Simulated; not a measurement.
# SiC (zinc blende, 3C), cut as disc in (001) centred on a bond, 48 atoms under an ending of 50 hydrogen atoms, 0.99 nm across, dimers on {100} faces

Level of theory: PBE (plane waves to 420 eV, PAW).

k-points: zone centre alone; occupations: Fermi-Dirac, 0.020 eV; spin polarisation not allowed. Spin-orbit coupling is left out.

 The relaxation kept the symmetry of its start, so a lower minimum of less symmetry isn't excluded.

Levels round the gap, from the highest filled one. The participation number counts the atoms that a level spreads over, the last column its weight on the outer atoms and the ending.

```json
[
 {"level": "filled, level 114", "E (eV)": "-1.28", "participation number": "38", "weight": "0.80"},
 {"level": "filled, level 115", "E (eV)": "-1.19", "participation number": "21", "weight": "0.52"},
 {"level": "filled, level 116", "E (eV)": "-0.98", "participation number": "26", "weight": "0.83"},
 {"level": "filled, level 117", "E (eV)": "-0.67", "participation number": "22", "weight": "0.85"},
 {"level": "filled, level 118", "E (eV)": "-0.50", "participation number": "19", "weight": "0.73"},
 {"level": "filled, level 119", "E (eV)": "-0.37", "participation number": "16", "weight": "0.74"},
 {"level": "filled, level 120", "E (eV)": "-0.27", "participation number": "15", "weight": "0.91"},
 {"level": "filled, level 121", "E (eV)": "0.00", "participation number": "17", "weight": "0.79"},
 {"level": "empty, level 122", "E (eV)": "3.17", "participation number": "43", "weight": "0.79"},
 {"level": "empty, level 123", "E (eV)": "3.69", "participation number": "39", "weight": "0.83"},
 {"level": "empty, level 124", "E (eV)": "3.77", "participation number": "29", "weight": "0.82"},
 {"level": "empty, level 125", "E (eV)": "3.90", "participation number": "51", "weight": "0.83"},
 {"level": "empty, level 126", "E (eV)": "4.13", "participation number": "33", "weight": "0.91"},
 {"level": "empty, level 127", "E (eV)": "4.14", "participation number": "63", "weight": "0.86"},
 {"level": "empty, level 128", "E (eV)": "4.19", "participation number": "57", "weight": "0.89"},
 {"level": "empty, level 129", "E (eV)": "4.23", "participation number": "61", "weight": "0.88"}
]
```
